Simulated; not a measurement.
**Band offsets of KNbO3 against KTaO3**

Offsets in eV, KNbO3 less KTaO3, by the potential line-up in superlattices of n layers of KTaO3 and m of KNbO3; lattices are PBE's; HSE06 edges stand on the PBE line-up; where a layer carries a field, the mean of both interfaces. Materials are held in the type named, stable or not. Perovskites are held untilted and bulk layers non-polar by symmetry, so KNbO3's ferroelectric distortion is left out; layers strained to another lattice are tetragonal.

Values marked by level come from PBE (plane waves to 420 eV, PAW); HSE06 (plane waves to 420 eV, PAW). Geometries and values that name no level are of the first. Spin–orbit coupling is left out; the runs are not spin-polarised; PBE gaps are too small against experiment. HSE06 ran on meshes of its own (5×5×5); its edges and gaps are taken over the mesh and over extra points off it, mostly where PBE has its edges.

| type and plane | in-plane lattice | n/m | interfaces | ΔEv PBE | ΔEc PBE | ΔEv HSE06 | ΔEc HSE06 |
|---|---|---|---|---|---|---|---|
| (1) cubic perovskite (001) | KTaO3 | 4/4 | plain | +0.04 | -0.59 | +0.08 | -0.62 |
| (2) cubic perovskite (001) | SrTiO3 | 5/3 | plain | +0.04 | -0.60 | +0.08 | -0.63 |
| (3) cubic perovskite (001) | SrTiO3 | 4/4 | plain | +0.04 | -0.60 | +0.08 | -0.62 |
